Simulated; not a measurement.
Take Ni in the fcc (Cu type) structure (space group Fm-3m, No. 225; a = 3.5210 Å; ferromagnetic; relaxed with 0.1 eV smearing) as the base. Axes: x, y, z lie along the cube axes.

All numbers come from PBE (PAW; 420 eV plane waves; no spin-orbit coupling), earlier PAW set.

Strains are applied to the cell and any free atomic positions relax; under biaxial strain the out-of-plane vector relaxes too; under stress the whole cell relaxes.

One change was made to it. Results:

The energy rises by 5.0 meV/atom; the shortest interatomic distance drops by 0.025 Å to 2.465 Å.

Name the change that was made.
(A) uniaxial stress, 2 GPa compression along z
(B) biaxial strain +0.93 %, plane normal [111], relaxed out of plane
(C) uniaxial stress, 5 GPa tension along z
(D) tensor shear ε_xz = −0.16 %

C, uniaxial stress, 5 GPa tension along z. For comparison, the energy relative to the base in the other runs: biaxial strain +0.93 %, plane normal [111], relaxed out of plane gives +2.4 meV/atom; tensor shear ε_xz = −0.16 % gives 0.0 meV/atom; uniaxial stress, 2 GPa compression along z gives +0.9 meV/atom.

The magnetic state is the one reached from the starting moments; the real material's order can differ, and small cells can't hold many antiferromagnetic ones. Stability under load was not tested beyond the relaxation.
